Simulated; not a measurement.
Mn on the B site (Mn_B) in zinc-blende BN: one set of geometries, relaxed with PBE, evaluated (PAW, plane waves to 420 eV, 500 eV under r2SCAN) with PBE, r2SCAN.

Cell and caveats: 64-site cell; 2×2×2 shifted k-points; start: the B site; total moments 0 μB (neutral) and 1 μB (+1), the lowest found with PBE, where the neutral 4 μB state lies 0.37 eV higher; r2SCAN was run only on PBE's lowest spin states, so its own order of spin states is untested; charged states image-corrected; no Hubbard U; energies good to tenths of an eV; flagged in the runs: a doubtful potential alignment, host ions not shown at rest.

```json
[
 {"quantity": "host gap (eV)", "PBE": "4.46", "r2SCAN": "___"},
 {"quantity": "ε(+1/0) above the VBM (eV)", "PBE": "1.52", "r2SCAN": "___"},
 {"quantity": "largest moment on one atom at charge +1 (μB)", "PBE": "0.78", "r2SCAN": "___"},
 {"quantity": "neutral formation energy against alpha boron, fcc-type Mn, layered antiferromagnet (eV)", "PBE": "6.83", "r2SCAN": "___"}
]
```

Question: Given the lower rungs, what does r2SCAN give?

Answer: 
- host gap (eV), r2SCAN: 4.99
- ε(+1/0) above the VBM (eV), r2SCAN: 1.63
- largest moment on one atom at charge +1 (μB), r2SCAN: 0.82
- neutral formation energy against alpha boron, fcc-type Mn, layered antiferromagnet (eV), r2SCAN: 6.73

The program is a quantum-chemistry and plane-wave code.
